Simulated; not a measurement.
Consider this model of amorphous Ti₂₀O₄₃In₂.

```
CELL_PARAMETERS angstrom
      9.67493    -0.13367    -0.06346
     -0.13367     8.97123     0.28023
     -0.06346     0.28023     9.28943
ATOMIC_POSITIONS crystal
  Ti 0.75827 0.59956 0.87851
  Ti 0.59455 0.64005 0.60391
  Ti 0.29564 0.34597 0.48800
  Ti 0.86657 0.45573 0.17193
  Ti 0.39296 0.70985 0.35622
  Ti 0.39465 0.17118 0.99681
  Ti 0.82291 0.75626 0.38321
  Ti 0.85258 0.44568 0.56195
  Ti 0.37063 0.52550 0.80138
  Ti 0.78011 0.90800 0.71073
  Ti 0.39595 0.88930 0.69483
  Ti 0.57425 0.22144 0.67293
  Ti 0.14970 0.66392 0.55517
  Ti 0.04791 0.44902 0.88064
  Ti 0.52017 0.08120 0.28395
  Ti 0.23098 0.03283 0.42505
  Ti 0.94404 0.84013 0.01139
  Ti 0.04390 0.16769 0.14066
  Ti 0.32141 0.83890 0.01634
  Ti 0.78891 0.12429 0.39573
  O  0.40928 0.48926 0.36190
  O  0.41381 0.70081 0.15385
  O  0.21355 0.88341 0.60335
  O  0.33714 0.19410 0.35322
  O  0.21527 0.16578 0.06578
  O  0.94385 0.04277 0.03394
  O  0.51150 0.24635 0.14498
  O  0.63101 0.70486 0.40960
  O  0.72514 0.09681 0.71222
  O  0.37623 0.73997 0.85985
  O  0.13747 0.81666 0.03460
  O  0.96470 0.90813 0.79158
  O  0.77393 0.68118 0.67129
  O  0.08904 0.27567 0.82534
  O  0.88131 0.79413 0.20695
  O  0.97191 0.68092 0.51661
  O  0.56877 0.55726 0.81145
  O  0.43695 0.99138 0.09955
  O  0.17158 0.57399 0.76161
  O  0.21209 0.73156 0.36712
  O  0.66453 0.42566 0.58793
  O  0.88955 0.26558 0.52522
  O  0.69072 0.00832 0.26331
  O  0.39012 0.38031 0.65694
  O  0.86183 0.25307 0.23615
  O  0.15352 0.46852 0.49246
  O  0.61936 0.18972 0.43380
  O  0.58210 0.84337 0.67339
  O  0.41157 0.92411 0.38124
  O  0.92900 0.60715 0.99453
  O  0.52863 0.22325 0.85679
  O  0.39475 0.67659 0.58560
  O  0.75643 0.80192 0.91164
  O  0.35064 0.42549 0.97109
  O  0.07808 0.04972 0.31082
  O  0.03669 0.38384 0.08779
  O  0.87938 0.45578 0.77853
  O  0.84206 0.52516 0.35209
  O  0.44264 0.08168 0.62616
  O  0.31280 0.00664 0.85793
  O  0.83192 0.93384 0.50052
  O  0.69874 0.49712 0.07348
  O  0.17868 0.17134 0.55611
  In 0.11864 0.06652 0.75367
  In 0.48961 0.47651 0.15005
```

Methods: PBE, scalar-relativistic without spin-orbit coupling; r2SCAN, scalar-relativistic without spin-orbit coupling; HSE06, scalar-relativistic without spin-orbit coupling. Neutral PBE cell, which sets geometry, pressure and energy: sampling: a 2×2×2 Γ-centred mesh; Fermi-Dirac width 0.02 eV; no spin polarisation. Exact exchange is cut at the faces of this 9 Å cell, which leaves hybrid gaps a finite-size error.

Preparation: random packing, a CHGNet melt and quench, and a DFT relaxation. O atoms were pushed apart during the dynamics, to hinder bonds among them. The hot cell started wider than the set density and was brought back towards it in steps. It is the lowest in DFT energy of 2 quenches. It is a model cell: composition and starting density were chosen by hand, and all elements were melted together. No dispersion term was used. The quench was far faster than any real one, so the model tends to hold more defects than a real film. A cell of this size samples the disorder only roughly. The volume was held where the preparation left it and the shape relaxed.

Problem. Give the pressure, the energy against reference phases and the spacing of the highest filled and lowest empty levels.

Solution. 
```json
{
 "Pressure on a 2×2×2 Γ-centred mesh": "1.08 GPa",
 "Largest force and stress component on that mesh (the relaxation ran on the zone centre alone)": "0.09 eV/Å and 1.1 GPa",
 "Energy relative to anatase TiO2 + bixbyite In2O3 (lowest mix at this level among the phases computed, not always the ambient ones)": "0.138 eV/atom",
 "Level gap on a 2×2×2 Γ-centred mesh (PBE)": "2.71 eV",
 "Level gap at the zone centre (PBE)": "2.75 eV",
 "Level gap at the zone centre (r2SCAN)": "3.09 eV",
 "Level gap at the zone centre (HSE06)": "4.25 eV",
 "Distance between the nearest levels spread over more than a fifth of the atoms or a third of the atoms of their main element (six at least) (PBE, zone centre)": "2.93 eV"
}
```

Problem. At PBE and the zone centre, how localised are the states just below and above the Fermi level (participation number: the atoms over which a state spreads)?

Solution. The highest filled state is spread over 11.3 atoms' worth, largest on O59, with weights by element (charge in smoothed Voronoi cells) O 0.92, Ti 0.08, In 0.00. The lowest empty state is spread over 21.1 atoms' worth, largest on Ti19, with weights by element (charge in smoothed Voronoi cells) Ti 0.74, O 0.23, In 0.03.

At PBE the levels at the filled edge of the gap are localised (band-tail or defect states).

Cut-offs for bonds: Ti-Ti 3.12 Å, Ti-O 2.56 Å, Ti-In 3.12 Å, O-O 1.58 Å, O-In 2.50 Å, In-In 3.12 Å. Two cations that share two anions don't count as bonded, nor two that share one unless they lie closer than Ti-Ti 3.04 Å, Ti-In 3.04 Å, In-In 3.04 Å.

Added carriers, by PBE, scalar-relativistic without spin-orbit coupling on the zone centre alone. Charged cells keep the cell fixed and stand in a uniform background, with no image correction, at a width of 0.01 eV; where the count is odd the moment is locked at 1 μB, unless the neutral cell bore moments. Each starts from the undistorted neutral geometry alone. PBE's self-interaction favours spread-out carriers, so it can miss traps that a hybrid finds.

Problem. What happens at PBE when the cell takes an extra electron and the atoms relax?

Solution. Relaxation lowers the charged cell by 0.13 eV. The largest moves are Ti5 0.18 Å, Ti13 0.12 Å, O40 0.11 Å, O28 0.09 Å. The level that holds the added charge spreads over 8.0 atoms' worth, most on Ti2 (weight 0.25): a partly localised carrier. No bond crosses its cut-off with a change of over 0.15 Å (metal-metal contacts aside). Made neutral again at that geometry, the cell lies +0.36 eV from the neutral start.

Problem. What happens at PBE when the cell takes a hole and the atoms relax?

Solution. Relaxation lowers the charged cell by 0.18 eV. The largest moves are Ti12 0.13 Å, O47 0.10 Å, Ti11 0.10 Å, O59 0.08 Å. The level that was emptied spreads over 5.0 atoms' worth, most on O59 (weight 0.42): a localised (trapped) carrier, which neighbours of that atom can share. No bond crosses its cut-off with a change of over 0.15 Å (metal-metal contacts aside). Made neutral again at that geometry, the cell lies +0.41 eV from the neutral start.
